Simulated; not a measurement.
Given:

Host crystal: wurtzite AlN, with a band gap (PBE, scalar-relativistic without spin-orbit coupling).

End structure of Ti on the 1x1 (10-10) surface of wurtzite AlN (cut with top plane Al + N), one in a 2x1 cell, started at the site 'hollow Al-Al-N-N':

```
CELL_PARAMETERS angstrom
      6.26051     0.00000     0.00000
      0.00000     5.01816     0.00000
      0.00000     0.00000    28.50000
ATOMIC_POSITIONS crystal
  Al 0.25000 0.02241 0.35083
  Al 0.75000 0.02241 0.35083
  N  0.25000 0.37314 0.34316
  N  0.75000 0.37314 0.34316
  Al 0.00000 0.48987 0.37024
  Al 0.50000 0.48987 0.37024
  N  0.00000 0.87145 0.37292
  N  0.50000 0.87145 0.37292
  Al 0.00000 0.99850 0.43815
  Al 0.50000 0.99850 0.43815
  N  0.00000 0.37756 0.43675
  N  0.50000 0.37756 0.43675
  Al 0.25000 0.49439 0.46754
  Al 0.75000 0.49439 0.46754
  N  0.25000 0.87668 0.46832
  N  0.75000 0.87668 0.46832
  Al 0.25485 0.99705 0.53199
  Al 0.74518 0.99705 0.53199
  N  0.25497 0.37787 0.53153
  N  0.74503 0.37787 0.53153
  Al 0.00001 0.49648 0.56042
  Al 0.50000 0.49561 0.56587
  N  0.00000 0.87486 0.56023
  N  0.50002 0.87951 0.56653
  Al 0.00003 0.00100 0.62150
  Al 0.50002 0.99199 0.63271
  N  0.00000 0.37223 0.62178
  N  0.50002 0.37709 0.63192
  Al 0.23291 0.48974 0.65954
  Al 0.76710 0.48978 0.65951
  N  0.23378 0.87803 0.65962
  N  0.76626 0.87803 0.65963
  Ti 0.00003 0.83828 0.70907
```

Set-up: 33 atoms, 8.9 Å thick at the start under the adsorbate (thin: gaps and levels are the slab's own); mesh 3x4x1; 0.01 eV smearing; dipole correction on; 16 atoms held, the rest relaxed; start symmetry kept, larger cells not searched; spin-polarised, ending with about 2.0 μB a cell; orders that need a larger cell were not tried, no spin-orbit, no U, no dispersion correction. At the end it is bonded to 3 Al + 2 N. In PBE it is, or lies within 0.03 eV of, the lowest of the starts that converged.

A negative adsorption energy means that the adsorbate is more stable on the surface than in its reference.

Q: What change of the step from the bottom to the top vacuum level, against the clean slab does PBE run with an electronic-structure code give?

A: -0.53 eV

Q: What adsorption energy against an atom of hcp Ti does PBE give?

A: 1.32 eV
